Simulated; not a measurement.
Start from SiS$_{2}$ in the 2H-MoS2 type structure (space group P6_3/mmc, No. 194; a hypothetical phase, not in the database extracts checked; layered, stacked along the Cartesian z axis).

```xyz
6
Lattice="3.1791 0.0000 0.0000 -1.5896 2.7532 0.0000 0.0000 0.0000 11.3163" Properties=species:S:1:pos:R:3 pbc="T T T"
Si     0.0000     1.8355     2.8291
Si     1.5896     0.9177     8.4872
S      0.0000     1.8355     7.0337
S      1.5896     0.9177     1.3755
S      1.5896     0.9177     4.2826
S      0.0000     1.8355     9.9407
```

Computed with PBEsol-D3(BJ), PAW, 420 eV (no spin-orbit coupling), earlier PAW set.

For the base:

```
Item                Value
---------------  --------
Volume per atom  16.51 Å³
```

The change: P takes the place of S on all its sites; the structure is relaxed again.

**Question.** Estimate the effect on the volume per atom.

**Answer.** The volume per atom shrinks by 2.314 Å³ to 14.19 Å³.

No phonon test of stability was made. As relaxed here, SiP2 is a hypothetical phase, not in the database extracts checked. All final runs are without spin polarisation. SiP2 changed shape or symmetry markedly on relaxing and may have left the parent's structure type.
